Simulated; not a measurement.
## MgS, element substitutions

Take MgS in the rock salt structure (space group Fm-3m, No. 225; a = 5.203 Å) as the base.

Each row replaces one element on all its sites; cell and atoms are relaxed.

Calculations: r2SCAN/PAW, without spin-orbit coupling.

```json
[
 {"variant": "base", "band gap": "3.46 eV", "lattice parameter a": "9.832 bohr"},
 {"variant": "S → I", "band gap": "zero", "lattice parameter a": "12.164 bohr"},
 {"variant": "Mg → Ba", "band gap": "2.58 eV", "lattice parameter a": "12.142 bohr"},
 {"variant": "S → Si", "band gap": "zero", "lattice parameter a": "[?]"}
]
```

Question: Some entries are withheld; estimate them.

Answer: 
- S → Si, lattice parameter a: 10.384 bohr

No phonon test of stability was made. As relaxed here, MgI and MgSi are hypothetical phases, not in the database extracts checked. All final runs are without spin polarisation. An odd electron count without spin: MgI.
